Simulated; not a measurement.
Results of BLYP (PAW) for zinc-blende ZnO (metastable phase).

Settings: plane-wave cutoff 520 eV, 12×12×12 k mesh, Fermi–Dirac smearing 0.01 eV, scalar-relativistic PAW data made under PBE.

Energies at three volumes about the minimum:

```json
[
 {"V (Å³/atom)": "12.461", "E − E_lowest (meV/atom)": "1.97"},
 {"V (Å³/atom)": "12.715", "E − E_lowest (meV/atom)": "0.00"},
 {"V (Å³/atom)": "12.969", "E − E_lowest (meV/atom)": "1.83"}
]
```

Task: Fit a parabola by hand: where is the minimum, what lattice constant follows, and what is the bulk modulus?

Result: Slopes: (0.00 − 1.97)/(12.715 − 12.461) = -7.756 and (1.83 − 0.00)/(12.969 − 12.715) = 7.205 meV/Å³. Curvature E″ = 2 × (7.205 − (-7.756))/(12.969 − 12.461) = 58.902 meV/Å⁶. From the middle of the first interval, the slope vanishes at V0 = 12.5880 − (-7.756)/58.902 = 12.720 Å³/atom. B = V0 E″ = 12.720 × 58.902 meV/Å³ × 0.1602 GPa per meV/Å³ = 120 GPa. With 8 atoms in the cube, a = (8 × 12.720)^(1/3) = 4.669 Å. The full Birch–Murnaghan fit to all volumes gives V0 = 12.715 Å³/atom and B0 = 120 GPa.

Note: the relaxation could not lower the start's symmetry, so the cell can be a saddle point above a distorted one.
